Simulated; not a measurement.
Migration barriers of interstitials in covalent semiconductors: PBE bands (plane waves to 420 eV, PAW, climbing-image NEB) beside the CHGNet universal potential on its own band (it has no charge state). Forward barriers of single hops from the lowest site run, static nuclei, no finite-size correction. The rows are a random draw from the bands that converged and passed our checks of state and shape. Saddle orders were checked for a part of the study's bands only and are not shown. Charge states are imposed.

```csv
Defect,Route,"Hop (Å), direction in the unit cell","End over start, densest mesh run (eV)",Cell and PBE mesh,CHGNet k-points,PBE (eV)
"interstitial Li in zinc-blende GaP, charge +1",Li moves farthest,"2.39 along (0.25, 0.25, -0.25)",0.22,"64 sites, one k-point at (0.250, 0.250, 0.250)",none,0.60
"interstitial Be in 2H silicon carbide, charge +2",Be moves farthest,"2.53 along (0.00, 0.00, 0.50)",0.00,"72 sites, Γ",none,1.75
"interstitial O in zinc-blende InP, charge 0",O moves farthest,"1.21 along (0.14, 0.00, -0.15)",0.00,"64 sites, one k-point at (0.250, 0.250, 0.250)",none,1.06
"interstitial Zn in zinc-blende AlAs, charge +2",Zn moves farthest,"2.46 along (0.24, 0.24, -0.26)",0.44,"64 sites, one k-point at (0.250, 0.250, 0.250)",none,0.49
"interstitial Be in 3C silicon carbide, charge +2",Be moves farthest,"3.10 along (0.00, 0.50, 0.50)",0.00,"64 sites, 2×2×2 shifted",none,2.45
"interstitial Al in zinc-blende AlAs, charge +3",Al moves farthest,"2.46 along (0.24, 0.25, -0.25)",0.67,"64 sites, one k-point at (0.250, 0.250, 0.250)",none,0.99
"interstitial Zn in silicon, charge +2",Zn moves farthest,"2.36 along (0.25, -0.25, -0.25)",0.00,"64 sites, 2×2×2 shifted",none,0.36
"interstitial O in zinc-blende InP, charge 0",O moves farthest,"1.22 along (0.14, 0.00, -0.14)",0.00,"64 sites, one k-point at (0.250, 0.250, 0.250)",none,1.06
```

Q: What does CHGNet give for each row, and how does it differ from PBE over these rows?

A: In the order of the rows: 0.13, 1.19, 0.13, 0.10, 1.60, 0.28, 0.00, 0.11 eV. Against PBE it lies higher in 0 of 8 rows and lower in 8 (differences over 0.07 eV). The mean difference is -0.65 eV (median -0.64) and the mean size 0.65 eV; the largest, -0.95 eV, is in row 8.
